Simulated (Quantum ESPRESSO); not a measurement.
Convergence series on BaMgF₄ (Cmc2_1, 12 atoms in the cell)

```cif
data_Ba4F16Mg4
_chemical_formula_sum 'Ba4 Mg4 F16'
_space_group_name_H-M_alt 'Cmc21'
_space_group_IT_number 36
_space_group_name_Hall 'C 2c -2'
_cell_length_a 4.12099
_cell_length_b 14.48798
_cell_length_c 5.81496
_cell_angle_alpha 90.000
_cell_angle_beta 90.000
_cell_angle_gamma 90.000
loop_
_atom_site_label
_atom_site_type_symbol
_atom_site_symmetry_multiplicity
_atom_site_Wyckoff_symbol
_atom_site_fract_x
_atom_site_fract_y
_atom_site_fract_z
_atom_site_occupancy
Ba1 Ba 4 a 0.00000 0.14833 0.03730 1
Mg1 Mg 4 a 0.00000 0.41436 0.00000 1
F1 F 4 a 0.00000 0.69595 0.30500 1
F2 F 4 a 0.00000 0.33456 0.26680 1
F3 F 4 a 0.00000 0.52502 0.19000 1
F4 F 4 a 0.00000 0.07870 0.49170 1
```
(The calculation used a cell of 12 atoms; values per cell refer to that cell.)

Computed with PBEsol, GBRV 1.5 ultrasoft (PBESOL) pseudopotentials (plane waves; Quantum ESPRESSO).

The starting cell comes from a database of published, mostly measured structures (it also holds non-ambient and calculated ones), without a prior relaxation at this level.

Held fixed: occupations = smearing; smearing = mp; degauss = 0.0099958 Ry; potentials = {Ba: ba_pbesol_v1.uspp.F.UPF, Mg: mg_pbesol_v1.4.uspp.F.UPF, F: f_pbesol_v1.4.uspp.F.UPF}; K_POINTS = automatic 5 5 3 0 0 0; conv_thr = 1e-09 Ry; mixing_beta = 0.7. Moved along with it: ecutrho.

ΔF is the free energy per atom less that of the last row (70 Ry).

```json
[
 {"ecutwfc": "16 Ry", "ΔF (meV/atom)": "12341.9", "pressure (GPa)": "-417.86", "largest force (eV/Å)": "0.512", "gap on the mesh (eV)": "6.696", "plane waves": "1281", "iterations": "9"},
 {"ecutwfc": "20 Ry", "ΔF (meV/atom)": "3952.5", "pressure (GPa)": "-170.22", "largest force (eV/Å)": "0.395", "gap on the mesh (eV)": "6.939", "plane waves": "1794", "iterations": "10"},
 {"ecutwfc": "24 Ry", "ΔF (meV/atom)": "1219.2", "pressure (GPa)": "-65.62", "largest force (eV/Å)": "0.172", "gap on the mesh (eV)": "6.977", "plane waves": "2350", "iterations": "10"},
 {"ecutwfc": "28 Ry", "ΔF (meV/atom)": "344.5", "pressure (GPa)": "-23.24", "largest force (eV/Å)": "0.155", "gap on the mesh (eV)": "6.999", "plane waves": "2973", "iterations": "10"},
 {"ecutwfc": "32 Ry", "ΔF (meV/atom)": "86.2", "pressure (GPa)": "-7.21", "largest force (eV/Å)": "0.136", "gap on the mesh (eV)": "6.995", "plane waves": "3605", "iterations": "10"},
 {"ecutwfc": "36 Ry", "ΔF (meV/atom)": "18.7", "pressure (GPa)": "-1.74", "largest force (eV/Å)": "0.132", "gap on the mesh (eV)": "6.993", "plane waves": "4310", "iterations": "11"},
 {"ecutwfc": "40 Ry", "ΔF (meV/atom)": "4.2", "pressure (GPa)": "-0.17", "largest force (eV/Å)": "0.133", "gap on the mesh (eV)": "6.994", "plane waves": "5022", "iterations": "11"},
 {"ecutwfc": "46 Ry", "ΔF (meV/atom)": "1.60", "pressure (GPa)": "0.18", "largest force (eV/Å)": "0.132", "gap on the mesh (eV)": "6.994", "plane waves": "6194", "iterations": "11"},
 {"ecutwfc": "52 Ry", "ΔF (meV/atom)": "0.96", "pressure (GPa)": "0.18", "largest force (eV/Å)": "0.132", "gap on the mesh (eV)": "6.994", "plane waves": "7433", "iterations": "11"},
 {"ecutwfc": "60 Ry", "ΔF (meV/atom)": "0.47", "pressure (GPa)": "0.20", "largest force (eV/Å)": "0.132", "gap on the mesh (eV)": "6.994", "plane waves": "9236", "iterations": "11"},
 {"ecutwfc": "70 Ry", "ΔF (meV/atom)": "0.00", "pressure (GPa)": "0.19", "largest force (eV/Å)": "0.132", "gap on the mesh (eV)": "6.994", "plane waves": "11640", "iterations": "11"}
]
```

Gap on the mesh within 0.01 eV of the last row: from ecutwfc = 28 Ry on; the one before it is off by 0.017 eV. The value it settles on is 6.994 eV at this level of theory and with the other settings as held.

Pressure within 0.2 GPa of the last row: from ecutwfc = 46 Ry on; the one before it is off by 0.35 GPa. The value it settles on is 0.2 GPa at this level of theory and with the other settings as held.

The gap is read on the k-point mesh of the run and can differ from the gap over the whole zone at this level.
